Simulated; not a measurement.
A periodic model of amorphous In9Ga9Zn9O33N2:

```xyz
62
Lattice="9.1996 0.0000 0.0000 0.0000 9.1996 0.0000 0.0000 0.0000 9.1996" Properties=species:S:1:pos:R:3 pbc="T T T"
In     8.2271     8.7888     6.0916
In     3.2776     5.8592     8.9191
In     6.0646     7.6767     1.1985
In     3.2199     0.6613     2.3513
In     6.8758     1.7946     1.2729
In     2.1392     1.5142     5.6933
In     0.4659     4.6339     6.5005
In     6.2434     3.9872     7.9105
In     1.8491     7.3751     5.3003
Ga     8.7048     1.9571     8.0684
Ga     0.0832     4.2321     0.7419
Ga     1.6891     3.6137     3.3121
Ga     3.6102     4.4417     5.6931
Ga     7.6324     2.9691     4.2651
Ga     0.0654     8.5626     0.5798
Ga     8.1673     5.9434     3.1912
Ga     2.9946     8.8462     8.5323
Ga     9.1784     0.6580     3.2407
Zn     4.9109     7.4779     6.7827
Zn     4.5344     6.6505     3.5679
Zn     6.3662     5.2441     5.2741
Zn     5.2040     4.4276     1.9433
Zn     5.4940     1.5515     6.4830
Zn     7.9777     6.4828     7.9309
Zn     1.8631     6.9472     2.2007
Zn     6.1133     9.0123     3.9391
Zn     2.9865     2.9142     8.5956
O      0.0788     6.8493     6.4707
O      1.9133     4.6128     4.9172
O      2.8810     8.9508     6.6724
O      0.4187     2.4892     6.5472
O      1.2464     0.0377     1.9865
O      4.7313     4.8720     4.2807
O      8.1861     4.7820     4.7689
O      5.9663     8.9075     5.9816
O      4.6087     7.8368     8.7118
O      3.7276     2.7534     6.6164
O      2.9282     2.2133     3.7470
O      1.6261     4.7664     1.8579
O      7.9280     0.0855     1.8144
O      6.4317     3.1509     5.8421
O      9.0900     2.3774     0.6031
O      1.8567     7.5094     0.1721
O      0.4441     6.9520     3.5001
O      8.0021     7.1223     0.4936
O      3.1382     7.9348     3.6254
O      1.7491     4.4319     8.3680
O      7.5847     1.0093     4.3969
O      3.1717     1.2266     0.2518
O      0.7846     0.0525     4.9152
O      0.1826     2.5520     3.4942
O      4.5830     4.0596     9.1971
O      4.4663     6.2047     1.6122
O      6.7245     1.8919     8.3016
O      6.2612     6.0023     7.0629
O      3.3978     6.1188     6.6133
O      8.2982     4.4874     8.1912
O      9.0220     0.1074     8.0319
O      5.3083     0.3564     2.1999
O      6.5513     7.0918     3.4305
N      7.6455     4.6789     1.8426
N      6.8564     3.5566     2.4878
```

The numbers are results of PBE, scalar-relativistic without spin-orbit coupling (plane waves to 420 eV, PAW), not measurements.

The cell was made by melting and quenching with the CHGNet potential and then relaxed with DFT. O and N atoms were pushed apart under 1.9 Å during the dynamics, to hinder bonds among them. The hot cell started wider than the set density and was brought back towards it in steps. It is the lowest in DFT energy of 2 quenches. It is a model cell: composition and starting density were chosen by hand, and all elements were melted together. No dispersion term was used. Its density started from a set value of 5.98 and ended at 5.98 g/cm³. Cooling (nominally 210 K/ps over its main leg) ran many orders faster than in experiment, which tends to leave more defects and strain. Values belong to this one cell and scatter from quench to quench. The volume was held where the preparation left it, at a PBE pressure of 3.2 GPa. Stress components on the final sampling reach 4.4 GPa. On a 2×2×2 Γ-centred mesh force components of up to 0.20 eV/Å stay, since the relaxation ran on the zone centre alone. Cycles of charging lowered its energy after that relaxation.

Cut-offs for bonds: In-In 3.12 Å, In-Ga 2.90 Å, In-Zn 2.90 Å, In-O 2.64 Å, In-N 2.56 Å, Ga-Ga 2.68 Å, Ga-Zn 2.68 Å, Ga-O 2.40 Å, Ga-N 2.32 Å, Zn-Zn 2.68 Å, Zn-O 2.60 Å, Zn-N 2.32 Å, O-O 1.58 Å, O-N 1.64 Å, N-N 1.70 Å. Two cations that share two anions don't count as bonded, nor two that share one unless they lie closer than In-In 3.04 Å, In-Ga 2.82 Å, In-Zn 2.82 Å, Ga-Ga 2.61 Å, Ga-Zn 2.61 Å, Zn-Zn 2.61 Å.

Give the coordination numbers, mean bond lengths and angles.


- Mean coordination of In by anions = 5.44 (5 with 5, 4 with 6)
- Mean coordination of Ga by anions = 4.44 (5 with 4, 4 with 5)
- Mean coordination of Zn by anions = 4.22 (7 with 4, 2 with 5)
- Mean coordination of O = 3.70 (10 with 3, 23 with 4)
- Mean coordination of N = 3.50 (1 with 3, 1 with 4)
- Mean In-O bond = 2.226 Å (spread 0.093 Å, 48 counted)
- Mean Ga-O bond = 1.936 Å (spread 0.087 Å, 37 counted)
- Mean Zn-O bond = 2.051 Å (spread 0.144 Å, 37 counted)
- Mean Ga-N bond = 1.990 Å (spread 0.049 Å, 3 counted)
- Bond angle at In = mean 104.6°, spread 28.0°
- Bond angle at Ga = mean 107.4°, spread 20.8°
- Bond angle at Zn = mean 106.9°, spread 22.1°
- Bond angle at O = mean 109.9°, spread 17.5°
- Bond angle at N = mean 110.2°, spread 11.6°

List the pairs of like atoms that count as bonded by the rules above.

N61-N62 (1.52 Å).

What Bader charges do the atoms carry, from a run on the zone centre alone?

Means (range): In +1.75 e (+1.63 to +1.84), Ga +1.78 e (+1.70 to +1.85), Zn +1.18 e (+1.13 to +1.22), O -1.23 e (-1.27 to -1.17), N -0.96 e (-0.98 to -0.95).
| atom | charge (e) |
|---|---|
| In1 | +1.67 |
| In2 | +1.78 |
| In3 | +1.75 |
| In4 | +1.78 |
| In5 | +1.63 |
| In6 | +1.77 |
| In7 | +1.84 |
| In8 | +1.72 |
| In9 | +1.80 |
| Ga10 | +1.78 |
| Ga11 | +1.73 |
| Ga12 | +1.79 |
| Ga13 | +1.76 |
| Ga14 | +1.78 |
| Ga15 | +1.84 |
| Ga16 | +1.70 |
| Ga17 | +1.76 |
| Ga18 | +1.85 |
| Zn19 | +1.22 |
| Zn20 | +1.15 |
| Zn21 | +1.17 |
| Zn22 | +1.13 |
| Zn23 | +1.19 |
| Zn24 | +1.17 |
| Zn25 | +1.20 |
| Zn26 | +1.18 |
| Zn27 | +1.21 |
| O28 | -1.21 |
| O29 | -1.26 |
| O30 | -1.24 |
| O31 | -1.23 |
| O32 | -1.22 |
| O33 | -1.21 |
| O34 | -1.24 |
| O35 | -1.17 |
| O36 | -1.24 |
| O37 | -1.22 |
| O38 | -1.23 |
| O39 | -1.23 |
| O40 | -1.24 |
| O41 | -1.24 |
| O42 | -1.24 |
| O43 | -1.24 |
| O44 | -1.22 |
| O45 | -1.19 |
| O46 | -1.20 |
| O47 | -1.20 |
| O48 | -1.24 |
| O49 | -1.23 |
| O50 | -1.21 |
| O51 | -1.27 |
| O52 | -1.21 |
| O53 | -1.21 |
| O54 | -1.22 |
| O55 | -1.22 |
| O56 | -1.22 |
| O57 | -1.25 |
| O58 | -1.25 |
| O59 | -1.19 |
| O60 | -1.25 |
| N61 | -0.98 |
| N62 | -0.95 |
